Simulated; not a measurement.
Step 7 of a relaxation of a melt-quenched model of amorphous Hf$_{18}$O$_{36}$H. It is a model cell: composition and starting density were chosen by hand, and all elements were melted together.

```yaml
crystal:
  lattice:
    - [8.77263, 0.00000, 0.00000]
    - [0.00000, 8.77263, 0.00000]
    - [0.00000, 0.00000, 8.77263]
  atoms:
    - { symbol: Hf, position: [0.16420, 0.12340, 0.90093] }
    - { symbol: Hf, position: [0.53104, 0.68818, 0.21178] }
    - { symbol: Hf, position: [0.41666, 0.21495, 0.58326] }
    - { symbol: Hf, position: [0.36576, 0.03247, 0.23769] }
    - { symbol: Hf, position: [0.95324, 0.82882, 0.75528] }
    - { symbol: Hf, position: [0.65325, 0.56174, 0.61360] }
    - { symbol: Hf, position: [0.07214, 0.06020, 0.49573] }
    - { symbol: Hf, position: [0.81724, 0.33948, 0.90893] }
    - { symbol: Hf, position: [0.12644, 0.46113, 0.69192] }
    - { symbol: Hf, position: [0.68298, 0.32129, 0.31893] }
    - { symbol: Hf, position: [0.95656, 0.67309, 0.37588] }
    - { symbol: Hf, position: [0.07698, 0.32655, 0.15566] }
    - { symbol: Hf, position: [0.80128, 0.94423, 0.09130] }
    - { symbol: Hf, position: [0.32989, 0.76749, 0.50318] }
    - { symbol: Hf, position: [0.46721, 0.40103, 0.95753] }
    - { symbol: Hf, position: [0.18092, 0.72494, 0.04771] }
    - { symbol: Hf, position: [0.72732, 0.97030, 0.45476] }
    - { symbol: Hf, position: [0.52959, 0.93937, 0.82585] }
    - { symbol: O, position: [0.54198, 0.91211, 0.06959] }
    - { symbol: O, position: [0.79950, 0.51310, 0.41518] }
    - { symbol: O, position: [0.95978, 0.12634, 0.03575] }
    - { symbol: O, position: [0.07801, 0.56803, 0.19372] }
    - { symbol: O, position: [0.36477, 0.40829, 0.74538] }
    - { symbol: O, position: [0.46360, 0.21579, 0.34754] }
    - { symbol: O, position: [0.35963, 0.08866, 0.78096] }
    - { symbol: O, position: [0.30384, 0.25716, 0.06270] }
    - { symbol: O, position: [0.17689, 0.25772, 0.58352] }
    - { symbol: O, position: [0.62475, 0.22051, 0.92780] }
    - { symbol: O, position: [0.47483, 0.75866, 0.69550] }
    - { symbol: O, position: [0.14702, 0.15226, 0.28576] }
    - { symbol: O, position: [0.38745, 0.61886, 0.02144] }
    - { symbol: O, position: [0.84985, 0.37363, 0.13819] }
    - { symbol: O, position: [0.89407, 0.42738, 0.69701] }
    - { symbol: O, position: [0.97645, 0.81829, 0.99682] }
    - { symbol: O, position: [0.10252, 0.83537, 0.56819] }
    - { symbol: O, position: [0.07444, 0.35334, 0.91554] }
    - { symbol: O, position: [0.86261, 0.19617, 0.47448] }
    - { symbol: O, position: [0.29031, 0.78932, 0.26365] }
    - { symbol: O, position: [0.24810, 0.95161, 0.02900] }
    - { symbol: O, position: [0.75705, 0.73834, 0.20727] }
    - { symbol: O, position: [0.66039, 0.51131, 0.85142] }
    - { symbol: O, position: [0.12855, 0.66243, 0.81788] }
    - { symbol: O, position: [0.02037, 0.05279, 0.73929] }
    - { symbol: O, position: [0.30753, 0.00765, 0.47894] }
    - { symbol: O, position: [0.80258, 0.75146, 0.57804] }
    - { symbol: O, position: [0.71528, 0.09599, 0.25129] }
    - { symbol: O, position: [0.93950, 0.91128, 0.33838] }
    - { symbol: O, position: [0.59963, 0.05462, 0.62490] }
    - { symbol: O, position: [0.14992, 0.57803, 0.49378] }
    - { symbol: O, position: [0.75446, 0.91410, 0.85660] }
    - { symbol: O, position: [0.56775, 0.45604, 0.16957] }
    - { symbol: O, position: [0.49125, 0.60487, 0.43676] }
    - { symbol: O, position: [0.60785, 0.34813, 0.55301] }
    - { symbol: O, position: [0.52858, 0.88027, 0.37137] }
    - { symbol: H, position: [0.86264, 0.26380, 0.56535] }
```

Level of theory: PBE, scalar-relativistic without spin-orbit coupling (plane waves to 420 eV, PAW). Sampling: the zone centre alone; Fermi-Dirac width 0.02 eV; collinear spin, started from a total moment of 1 μB (at the end a net moment of 1.0 μB).

### Question
Give the forces on the atoms.

### Answer

```csv
atom,Fx,Fy,Fz
Hf1,-0.01,-0.13,0.04
Hf2,0.02,0.04,0.02
Hf3,0.09,-0.04,-0.01
Hf4,0.06,0.08,0.05
Hf5,-0.07,0.11,0.01
Hf6,-0.02,0.07,-0.04
Hf7,-0.04,-0.06,-0.19
Hf8,-0.02,0.12,-0.09
Hf9,0.30,-0.05,-0.08
Hf10,-0.10,0.06,-0.06
Hf11,0.00,0.21,0.02
Hf12,-0.13,0.11,0.12
Hf13,0.02,0.00,-0.02
Hf14,-0.06,-0.03,0.05
Hf15,-0.05,0.07,0.01
Hf16,0.02,-0.01,0.12
Hf17,0.08,-0.02,-0.02
Hf18,0.08,0.10,-0.02
O19,0.02,0.01,-0.01
O20,0.02,-0.10,-0.02
O21,0.02,0.04,-0.04
O22,0.07,-0.13,-0.03
O23,-0.05,-0.01,-0.01
O24,-0.01,-0.02,-0.03
O25,-0.09,0.00,-0.02
O26,0.04,-0.02,-0.04
O27,-0.01,0.10,0.11
O28,0.06,0.02,-0.05
O29,0.04,0.00,0.04
O30,0.00,0.00,0.01
O31,-0.02,0.03,-0.07
O32,0.09,-0.04,-0.01
O33,-0.09,-0.08,0.06
O34,0.01,-0.07,-0.04
O35,0.02,-0.26,-0.24
O36,0.02,0.02,0.05
O37,0.06,-0.12,-0.01
O38,-0.07,-0.09,-0.07
O39,-0.03,0.07,0.01
O40,-0.02,0.02,-0.02
O41,0.03,-0.08,0.10
O42,-0.05,0.06,-0.07
O43,0.15,-0.14,0.00
O44,-0.01,0.03,0.06
O45,-0.04,-0.03,0.06
O46,0.03,0.05,-0.02
O47,0.03,0.05,0.03
O48,-0.14,-0.02,0.19
O49,-0.05,-0.11,0.14
O50,-0.09,0.02,0.04
O51,0.02,-0.02,0.06
O52,-0.05,0.04,-0.05
O53,-0.01,-0.03,0.06
O54,0.02,0.02,-0.07
H55,-0.08,0.13,-0.01
```
(forces in eV/Å)
